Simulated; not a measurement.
Start of a relaxation of Au-slab on WSe2 (a run towards one local minimum of the spacing) (WSe2 trigonal-prismatic (1H); layers strained to one cell):

```xyz
25
Lattice="5.6906 0.0000 0.0000 -2.8453 4.9282 0.0000 0.0000 0.0000 31.3610" Properties=species:S:1:pos:R:3 pbc="T T T"
Se    -0.9484     4.9282     9.0000
Se     1.8969     3.2855     9.0000
Se    -0.9484     1.6427     9.0000
W      0.9484     1.6427    10.6800
W      0.9484     4.9282    10.6800
W     -1.8969     3.2855    10.6800
Se    -0.9484     4.9282    12.3600
Se     1.8969     3.2855    12.3600
Se    -0.9484     1.6427    12.3600
Au     1.4226     0.8214    15.2600
Au     0.0000     3.2855    15.2600
Au     4.2680     0.8214    15.2600
Au     2.8453     3.2855    15.2600
Au     1.4226     2.4641    17.6271
Au     0.0000     4.9282    17.6271
Au    -1.4227     2.4641    17.6271
Au    -2.8453     4.9282    17.6271
Au     2.8453     1.6427    19.9943
Au     1.4226     4.1068    19.9943
Au     0.0000     1.6427    19.9943
Au    -1.4226     4.1068    19.9943
Au     1.4226     0.8214    22.3614
Au     0.0000     3.2855    22.3614
Au     4.2680     0.8214    22.3614
Au     2.8453     3.2855    22.3614
```

The numbers are results of PBE+D3(BJ) (plane waves to 420 eV, PAW), not measurements. Spin–orbit coupling is left out. Its k-point mesh 9×9×1, Fermi–Dirac width 0.05 eV. A dipole correction is on.

Held fixed: the whole cell; x and y of atoms 18, 19, 20, 21, 22, 23, 24, 25 are held; free forces relaxed under 0.012 eV/Å.

Task: What does it relax into, and how much energy is released?

Result: The energy falls by 0.197 eV, and the end has space group P3, which the start had and the run cannot lower; the largest move of an atom within the cell is 0.186 Å (Au25).

```xyz
25
Lattice="5.6906 0.0000 0.0000 -2.8453 4.9282 0.0000 0.0000 0.0000 31.3610" Properties=species:S:1:pos:R:3 pbc="T T T"
Se    -0.9490     4.9291     8.9183
Se     1.8979     3.2855     8.9183
Se    -0.9489     1.6418     8.9183
W      0.9482     1.6434    10.6035
W      0.9480     4.9277    10.6035
W     -1.8962     3.2854    10.6035
Se    -0.9501     4.9311    12.2871
Se     1.9002     3.2855    12.2871
Se    -0.9501     1.6398    12.2871
Au     1.4300     0.8091    15.1606
Au     0.0000     3.2855    15.1848
Au     4.2750     0.8339    15.1606
Au     2.8310     3.2853    15.1606
Au     1.4222     2.4594    17.6415
Au     0.0043     4.9302    17.6415
Au    -1.4265     2.4668    17.6415
Au    -2.8453     4.9282    17.6322
Au     2.8453     1.6427    20.0679
Au     1.4227     4.1068    20.0614
Au     0.0000     1.6427    20.0614
Au    -1.4227     4.1068    20.0614
Au     1.4227     0.8214    22.5477
Au     0.0000     3.2855    22.5462
Au     4.2680     0.8214    22.5477
Au     2.8453     3.2855    22.5477
```
